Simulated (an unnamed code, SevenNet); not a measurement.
For GaAsO4 (P3₁21, No. 152), the machine-learned potential SevenNet-0 (trained on PBE and PBE+U data) gives:

| Quantity | Value |
|---|---|
| equilibrium lattice constant a | 5.108 Å |
| lattice parameter c | 11.634 Å |

What does HSE06 (PAW; the unnamed code) give for the same quantities?


- lattice constant a: 5.087 Å (decreases by 0.4 %)
- lattice parameter c: 11.496 Å (decreases by 1.2 %)

Changes are worked out from the printed values.

Unless a cell is named, each level is at its own relaxed cell (SevenNet-0 14.60, HSE06 14.31 Å³/atom).

Caveats: the relaxation could not lower the start's symmetry, so the cell can be a saddle point above a distorted one (SevenNet-0, HSE06). The unnamed code's density-functional and Hartree–Fock values are scalar-relativistic unless marked +SOC, with PAW data made under PBE.
